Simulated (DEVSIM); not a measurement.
Device: Pt/Ta2O5/n-Ge capacitor, at 300 K.

```
layer (left to right)  material  thickness (nm)  Nd (cm⁻³)
---------------------  --------  --------------  ---------
1                         Ta2O5            2.50          -
2                            Ge            2400     6.2e16
```

Metal gate on the left, work function 5.6 eV. Fixed charge at the semiconductor interface 1.5e10 cm⁻² (in units of +e); no interface traps.

The device is made up for the run: typed textbook-type constants, with dimensions and the other settings drawn at random. Values at 300 K.

```
parameter      Ta2O5       Ge
-------------  -----  -------
gap (eV)         4.4    0.664
affinity (eV)    3.3        4
permittivity      24       16
Nc (cm⁻³)          -  1.04e19
Nv (cm⁻³)          -     6e18
```

Simulated with DEVSIM: 1D Poisson equation in equilibrium, Boltzmann statistics, complete ionisation; no quantum confinement or tunnelling. Metal contacts follow the ideal Schottky-Mott rule: no Fermi-level pinning, no interface dipoles.

Task: Tabulate band edges, carrier densities and field at 1.2 V on the gate.

Result: Energies count from the Fermi level of the right contact; mesh points crowd at the junctions.

```tsv
x (μm)	Ec (eV)	Ev (eV)	n (cm⁻³)	p (cm⁻³)	field (V/cm)
0.000	1.100	-3.300	< 1e2	< 1e2	-39000
0.0008517	1.097	-3.303	< 1e2	< 1e2	-39000
0.001664	1.093	-3.307	< 1e2	< 1e2	-39000
0.002500	0.390	-0.274	2.9e12	1.5e14	-52000
0.004236	0.380	-0.284	4.2e12	1.0e14	-56000
0.007043	0.365	-0.299	7.7e12	5.7e13	-54000
0.01296	0.334	-0.330	2.5e13	1.7e13	-50000
0.03033	0.259	-0.405	4.7e14	9.3e11	-38000
0.06037	0.176	-0.488	1.1e16	3.8e10	-18000
0.1176	0.135	-0.529	5.5e16	7.9e9	-1500
0.2380	0.132	-0.532	6.2e16	7.0e9	≈ 0
0.5920	0.132	-0.532	6.2e16	7.0e9	≈ 0
1.202	0.132	-0.532	6.2e16	7.0e9	≈ 0
1.794	0.132	-0.532	6.2e16	7.0e9	≈ 0
2.167	0.132	-0.532	6.2e16	7.0e9	≈ 0
2.284	0.132	-0.532	6.2e16	7.0e9	≈ 0
2.345	0.132	-0.532	6.2e16	7.0e9	≈ 0
2.374	0.132	-0.532	6.2e16	7.0e9	≈ 0
2.392	0.132	-0.532	6.2e16	7.0e9	≈ 0
2.398	0.132	-0.532	6.2e16	7.0e9	≈ 0
2.401	0.132	-0.532	6.2e16	7.0e9	≈ 0
2.402	0.132	-0.532	6.2e16	7.0e9	≈ 0
```
